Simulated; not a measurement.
```yaml
crystal:
  lattice:
    - [4.88904, 4.88904, 0.00000]
    - [-4.81007, 4.81007, 0.00000]
    - [0.00000, 0.00000, 6.50032]
  atoms:
    - { symbol: Pb, position: [0.00000, 0.00000, 0.00958] }
    - { symbol: Ti, position: [0.00000, 0.00000, 0.49334] }
    - { symbol: Pb, position: [0.50000, 0.50000, 0.00368] }
    - { symbol: Pb, position: [0.50000, 0.50000, 0.49833] }
    - { symbol: Ti, position: [0.50000, 0.00000, 0.21290] }
    - { symbol: Ti, position: [0.50000, 0.00000, 0.69677] }
    - { symbol: Ti, position: [0.00000, 0.50000, 0.26191] }
    - { symbol: Pb, position: [0.00000, 0.50000, 0.75243] }
    - { symbol: O, position: [0.31616, 0.00000, 0.00631] }
    - { symbol: O, position: [0.30740, 0.00000, 0.50459] }
    - { symbol: O, position: [0.81635, 0.50000, 0.02838] }
    - { symbol: O, position: [0.81174, 0.50000, 0.47872] }
    - { symbol: O, position: [0.50000, 0.28485, 0.25158] }
    - { symbol: O, position: [0.50000, 0.28910, 0.74960] }
    - { symbol: O, position: [0.00000, 0.80158, 0.28384] }
    - { symbol: O, position: [0.00000, 0.81450, 0.73249] }
    - { symbol: O, position: [0.50000, 0.71515, 0.25158] }
    - { symbol: O, position: [0.50000, 0.71090, 0.74960] }
    - { symbol: O, position: [0.00000, 0.19842, 0.28384] }
    - { symbol: O, position: [0.00000, 0.18550, 0.73249] }
    - { symbol: O, position: [0.68384, 0.00000, 0.00631] }
    - { symbol: O, position: [0.69260, 0.00000, 0.50459] }
    - { symbol: O, position: [0.18365, 0.50000, 0.02838] }
    - { symbol: O, position: [0.18826, 0.50000, 0.47872] }
```

All values below come from PBE (plane waves to 420 eV, PAW). No spin–orbit coupling; the runs are not spin-polarised; with elements this heavy it can move edges by tenths of an eV. Its k-point mesh 4×4×4, Fermi–Dirac width 0.01 eV.

Question: Give the composition and order of this alloy cell, and its volume, bond lengths and gap.

Answer: A 24-atom cell of (Ti,Pb)O2 started in the rutile structure, site fractions Ti 0.500, Pb 0.500, short-range order 0.00 among the nearest mixed sites of the first mixed sublattice (0 is random, a negative value favours unlike neighbours), space group Pmm2 at the end, an ordered arrangement that its symmetry holds.
```
Item                                                                                                                                                                                                                                 Value
--------------------------------------------------------  --------------------------------------------------------------------------------------------------------------------------------------------------------------------------------
volume per atom                                                                                                                                                                                                                   12.74 Å³
O–Pb bonds (within 1.22 times the sum of covalent radii)                                                                                                                                      2.186 Å on average, from 2.143 to 2.236 (24)
O–Ti bonds (within 1.22 times the sum of covalent radii)                                                                                                                                      2.027 Å on average, from 1.826 to 2.380 (24)
check of the structure type                               not passed: over a tenth of the atoms count other neighbours than the ideal type within 1.2 times their shortest bond (scaled by covalent radii), so no mixing enthalpy is given
PBE gap over the mesh and listed points off it                                                                                                                                                                                     0.83 eV
```
